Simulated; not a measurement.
Consider W₂C (space group P-31m, No. 162; a = 5.2006 Å, c = 4.7375 Å; a cell from a computed database, its experimental status unchecked).

Calculations: PBEsol, PAW, 420 eV (no SOC).

One change was made to it. Results:

The band gap is still zero; the lattice parameter a rises by 0.348 Å to 5.549 Å; the c/a ratio increases by 0.197 (0.911 → 1.108).

**Question.** Which of these changes matches the shifts?
A) C → Ge
B) W → Hf
C) W → Ta

**Answer.** A, C → Ge. For comparison, the lattice parameter a in the other runs: W → Ta gives 5.372 Å; W → Hf gives 5.588 Å.

No phonon test of stability was made. As relaxed here, W2Ge, Ta2C and Hf2C are hypothetical phases, not in the database extracts checked. All final runs are without spin polarisation. W2Ge changed shape or symmetry markedly on relaxing and may have left the parent's structure type.
